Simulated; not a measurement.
Final geometry of a cell with a dislocation dipole in AgCl (rock salt):

```yaml
crystal:
  lattice:
    - [22.44677, 0.00000, 0.00000]
    - [11.22339, 15.87227, -1.98403]
    - [0.00000, 0.00000, 3.96807]
  atoms:
    - { symbol: Ag, position: [0.99725, 0.00212, 0.94685] }
    - { symbol: Cl, position: [0.12865, 0.99790, 0.03412] }
    - { symbol: Ag, position: [0.05695, 0.13009, 0.57471] }
    - { symbol: Cl, position: [0.94198, 0.12245, 0.55648] }
    - { symbol: Ag, position: [0.24202, 0.00526, 0.07148] }
    - { symbol: Cl, position: [0.35686, 0.00714, 0.17130] }
    - { symbol: Ag, position: [0.30421, 0.12914, 0.71133] }
    - { symbol: Cl, position: [0.17483, 0.13275, 0.64271] }
    - { symbol: Ag, position: [0.11889, 0.25299, 0.20608] }
    - { symbol: Cl, position: [0.24846, 0.24761, 0.25408] }
    - { symbol: Ag, position: [0.18466, 0.37248, 0.82814] }
    - { symbol: Cl, position: [0.06475, 0.37269, 0.76978] }
    - { symbol: Ag, position: [0.99550, 0.50046, 0.30262] }
    - { symbol: Cl, position: [0.11250, 0.50204, 0.40210] }
    - { symbol: Ag, position: [0.08018, 0.60731, 0.98618] }
    - { symbol: Cl, position: [0.92201, 0.63261, 0.83006] }
    - { symbol: Ag, position: [0.50268, 0.00010, 0.26248] }
    - { symbol: Cl, position: [0.62017, 0.00721, 0.10444] }
    - { symbol: Ag, position: [0.55788, 0.12374, 0.69372] }
    - { symbol: Cl, position: [0.43031, 0.12479, 0.72210] }
    - { symbol: Ag, position: [0.36875, 0.25194, 0.30048] }
    - { symbol: Cl, position: [0.49048, 0.24981, 0.31486] }
    - { symbol: Ag, position: [0.44682, 0.36908, 0.81787] }
    - { symbol: Cl, position: [0.30097, 0.37654, 0.85132] }
    - { symbol: Ag, position: [0.26075, 0.50022, 0.53369] }
    - { symbol: Cl, position: [0.38737, 0.48384, 0.32768] }
    - { symbol: Ag, position: [0.31002, 0.64038, 0.19992] }
    - { symbol: Cl, position: [0.19167, 0.62069, 0.17030] }
    - { symbol: Ag, position: [0.12165, 0.75178, 0.74869] }
    - { symbol: Cl, position: [0.23771, 0.75255, 0.74902] }
    - { symbol: Ag, position: [0.18420, 0.87898, 0.41129] }
    - { symbol: Cl, position: [0.05285, 0.88172, 0.34326] }
    - { symbol: Ag, position: [0.74675, 0.00079, 0.02730] }
    - { symbol: Cl, position: [0.86735, 0.00711, 0.96325] }
    - { symbol: Ag, position: [0.80703, 0.12724, 0.53376] }
    - { symbol: Cl, position: [0.68160, 0.12871, 0.64896] }
    - { symbol: Ag, position: [0.61834, 0.25105, 0.13632] }
    - { symbol: Cl, position: [0.75747, 0.24476, 0.11245] }
    - { symbol: Ag, position: [0.69227, 0.36888, 0.65753] }
    - { symbol: Cl, position: [0.57284, 0.36680, 0.64373] }
    - { symbol: Ag, position: [0.49955, 0.51159, 0.38672] }
    - { symbol: Cl, position: [0.62568, 0.49694, 0.19310] }
    - { symbol: Ag, position: [0.56698, 0.61347, 0.73971] }
    - { symbol: Cl, position: [0.43076, 0.62256, 0.94791] }
    - { symbol: Ag, position: [0.40358, 0.77099, 0.92780] }
    - { symbol: Cl, position: [0.51579, 0.73240, 0.29736] }
    - { symbol: Ag, position: [0.42747, 0.89090, 0.62017] }
    - { symbol: Cl, position: [0.31495, 0.86969, 0.52177] }
    - { symbol: Ag, position: [0.87386, 0.25102, 0.09907] }
    - { symbol: Cl, position: [0.99154, 0.25643, 0.13848] }
    - { symbol: Ag, position: [0.93448, 0.37821, 0.69133] }
    - { symbol: Cl, position: [0.80855, 0.37773, 0.65840] }
    - { symbol: Ag, position: [0.75089, 0.50008, 0.20272] }
    - { symbol: Cl, position: [0.87870, 0.49786, 0.24803] }
    - { symbol: Ag, position: [0.80535, 0.63108, 0.76937] }
    - { symbol: Cl, position: [0.69393, 0.61851, 0.75533] }
    - { symbol: Ag, position: [0.61968, 0.76003, 0.21549] }
    - { symbol: Cl, position: [0.73534, 0.75986, 0.31447] }
    - { symbol: Ag, position: [0.72739, 0.85655, 0.85117] }
    - { symbol: Cl, position: [0.54601, 0.88120, 0.78267] }
    - { symbol: Ag, position: [0.92978, 0.71749, 0.35061] }
    - { symbol: Cl, position: [0.00265, 0.75352, 0.79183] }
    - { symbol: Ag, position: [0.93186, 0.88446, 0.37926] }
    - { symbol: Cl, position: [0.81424, 0.87810, 0.43205] }
```

k-points: Γ-centred 1×1×6 mesh; occupations: Fermi-Dirac, 0.050 eV; spin polarisation not allowed. Spin-orbit coupling is left out.

### Question
What energy per length of line does PBE give over the perfect cell, and how are the core atoms bonded?

### Answer

- energy over the perfect cell per length of line (core and elastic energy of this array) = 0.062 eV/Å
- number of neighbours within 3.152 Å = 4 for 2 atoms, 5 for 21 atoms, 6 for 40 atoms, 7 for 1 atom
- mean Ag-Ag distance (least to greatest) = 3.058 Å (3.024 to 3.103)
- mean Ag-Cl distance (least to greatest) = 2.776 Å (2.521 to 3.119)
- Kohn-Sham gap of the cell on its k-mesh = 0.95 eV
- weight of the highest filled level on the atoms near the cores = 0.20
- weight of the lowest empty level on the atoms near the cores = 0.44
